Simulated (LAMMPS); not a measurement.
MD from the melt across the composition of ZnSe (zinc blende) with a share x of Zn sites Cd; each row has its own temperature.

Model: classical MD, pair style sw, file CdTeZnSeHgS0.sw (LAMMPS).

| x | volume | state | enthalpy | self-diffusion coefficient of Cd (not corrected for cell size) | T (K) |
|---|---|---|---|---|---|
| 0.25 | 31.70 ± 0.06 Å³/atom | liquid | -1.3083 ± 0.0009 eV/atom | (1.57 ± 0.06) × 10^-4 cm²/s | 2420 |
| 0.5 | 33.14 ± 0.06 Å³/atom | liquid | -1.304 ± 0.002 eV/atom | (1.42 ± 0.03) × 10^-4 cm²/s | 2310 |
| 0.75 | 33.83 ± 0.06 Å³/atom | liquid | -1.315 ± 0.002 eV/atom | (1.18 ± 0.01) × 10^-4 cm²/s | 2200 |

Caution: a run this short can hold a crystal over, or a liquid under, the potential's own melting point, which these runs don't give.

Caution: the real mixed crystals melt over a range of temperatures, not at one point, and an open melt loses its more volatile elements.

Caution (row 0.5): enthalpy drifts during the constant-pressure average: a transition or slow ageing; fluctuation values are void.

States go by the mean squared displacement: a species diffuses where it passes 1.5 Å², still rises and gives D over 1e-6 cm²/s; a crystal has left its structure where atoms lie 0.35 Å off their sites on average or a cubic box changes its shape by 3 %, or the axial ratios of another lie 8 % off the starting cell's, which the potential's own relaxation can also do.

Errors of D are the spread over four groups of atoms in one short run; a floor of about 5 %, a picked value, is safer.

Uncertainties are statistical and leave out the potential's own error.
